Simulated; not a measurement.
## Response to strain in GaCuSe2

Base system: GaCuSe2 in the chalcopyrite structure (space group I-42d, No. 122; a = 5.672 Å, c = 11.263 Å). Axes: x, y, z lie along a, b, c of the conventional cell.

Strains are applied to the cell and any free atomic positions relax.

Method: PBE (PAW, no SOC).

Notes on the quantities. pressure: mean of the normal stresses, compression positive; energy relative to the base: free energy F.

```
change                          pressure  volume per atom  energy relative to the base
------------------------------  --------  ---------------  ---------------------------
base                             0.0 GPa         22.64 Å³                   0 meV/atom
uniaxial strain ε_zz = +0.75 %  -0.4 GPa         22.81 Å³                +0.3 meV/atom
uniaxial strain ε_zz = +1.50 %  -0.9 GPa         22.98 Å³                +1.3 meV/atom
uniaxial strain ε_zz = +2.25 %  -1.3 GPa         23.15 Å³                +2.9 meV/atom
uniaxial strain ε_zz = +3.00 %  -1.7 GPa         23.32 Å³                +5.2 meV/atom
```

No phonon test of stability was made. All final runs are without spin polarisation.
